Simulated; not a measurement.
```
CELL_PARAMETERS angstrom
      4.69647     0.00000     0.00000
      0.00000     6.62475     0.00000
      0.00000     0.00000    42.10149
ATOMIC_POSITIONS crystal
  Cd 0.00000 0.00052 0.99990
  Te 0.50000 0.24895 0.99990
  Cd 0.50000 0.49969 0.05536
  Te 0.00000 0.74870 0.05534
  Cd 0.00000 0.99953 0.11082
  Te 0.50000 0.24856 0.11085
  Cd 0.50000 0.49968 0.16631
  Te 0.00000 0.74870 0.16632
  Cd 0.00000 0.99982 0.22179
  Te 0.50000 0.24882 0.22180
  Cd 0.50000 0.49993 0.27727
  Te 0.00000 0.74893 0.27727
  Cd 0.00000 0.99999 0.33275
  Te 0.50000 0.24899 0.33275
  Cd 0.50000 0.50001 0.38822
  Te 0.00000 0.74901 0.38822
  Cd 0.00000 0.99999 0.44370
  Te 0.50000 0.24899 0.44370
  Cd 0.50000 0.49993 0.49918
  Te 0.00000 0.74893 0.49917
  Cd 0.00000 0.99982 0.55466
  Te 0.50000 0.24882 0.55465
  Cd 0.50000 0.49968 0.61014
  Te 0.00000 0.74870 0.61013
  Cd 0.00000 0.99953 0.66562
  Te 0.50000 0.24856 0.66560
  Cd 0.50000 0.49969 0.72109
  Te 0.00000 0.74870 0.72111
  Cd 0.00000 0.00052 0.77655
  Te 0.50000 0.24895 0.77655
  Hg 0.50000 0.50262 0.83222
  Te 0.00000 0.75307 0.83238
  Hg 0.00000 0.00415 0.88822
  Te 0.50000 0.25381 0.88822
  Hg 0.50000 0.50262 0.94423
  Te 0.00000 0.75307 0.94407
```

Calculation: PBE (plane waves to 420 eV, PAW). Spin–orbit coupling is left out; with elements this heavy it can move edges by tenths of an eV. Its k-point mesh 7×5×1, Fermi–Dirac width 0.01 eV.

Problem. This cell holds two materials in layers. Name them, and give its gap.

Solution. A (110) superlattice of 15 layers of CdTe and 3 of HgTe (both in the zinc blende type), in-plane lattice that of InSb; the cell holds Cd15Te18Hg3; the substrate's cell, relaxed on its own mesh, departs from cubic by 0.3 %.
```
Quantity                                                                                          Result
-----------------------------------------------------------------------  -------------------------------
strain of bulk CdTe held on this lattice, in plane and along the normal  +0.37 and +0.11 %, then -0.18 %
PBE gap of the superlattice over the mesh and listed points off it                               0.10 eV
```
